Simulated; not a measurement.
## F on the 1x1 (100) surface of rock-salt MgO (cut with top plane Mg + O), one in a 2x2 cell, started at the site 'top Mg'

Method: r2SCAN, at the PBE geometry and the start's symmetry (plane waves to 500 eV, PAW).

Set-up: 33 atoms, 6.4 Å thick at the start under the adsorbate (thin: gaps and levels are the slab's own); mesh 3x3x1; 0.01 eV smearing; dipole correction on; single point; on the structure that PBE left under its start's symmetry; spin-polarised, ending with about 1.0 μB a cell, a value that depends on the mesh; orders that need a larger cell were not tried, no spin-orbit, no U, no dispersion correction. The slab shows no gap on its mesh. The program's check for a lower electronic state was not made.

```yaml
adsorption energy against ½ F2(g) at the same level: -0.78 eV
change_of_the_step_from_the_bottom_to_the_top_vacuum_level_against_the_clean_slab: 2.94 eV
height of the binding atom over the mean of the host atoms within 0.3 Å of the top one: 2.096 Å
nearest_host_atoms_of_the_binding_atom: Mg at 1.86 Å, O at 3.05 Å, O at 3.05 Å
```

A negative adsorption energy means that the adsorbate is more stable on the surface than in its reference.
